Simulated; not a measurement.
Band gap of PbS (Cmcm, No. 63, 4 atoms in the cell; start mp-1018115; high-pressure phase) at several levels of theory

No measured value is used here.

| level (code) | value (eV) | cell (Å³/atom) |
|---|---|---|
| LDA | 0.86 | 24.25 |
| PBEsol | 0.97 | 25.14 |
| r²SCAN | 1.37 | 26.69 |
| r²SCAN-D4 | 1.40 | 26.08 |
| r²SCAN+rVV10 | 1.33 | 25.80 |
| HSE06 | 1.73 | 26.95 |
| PBE0 | 2.34 | 26.69 |

Computed values are for a static lattice. Levels without +SOC have no spin–orbit coupling; where heavier elements are present it shifts gaps, mostly down, and can invert bands.  PBEsol, r²SCAN-D4, HSE06, PBE0: the gap is read on the k mesh or supercell of the run alone and can be too large. r²SCAN-D4, HSE06: the relaxation could not lower the start's symmetry, so the cell can be a saddle point above a distorted one. Values are at the level's own cell, relaxed at zero pressure; PBE0 at the r²SCAN cell. Cutoffs and k meshes differ between the levels. The program's density-functional and Hartree–Fock values are scalar-relativistic unless marked +SOC, with PAW data made under PBE.

A start named mp-… is a Materials Project structure, which need not be a measured phase.

The program is an electronic-structure code.
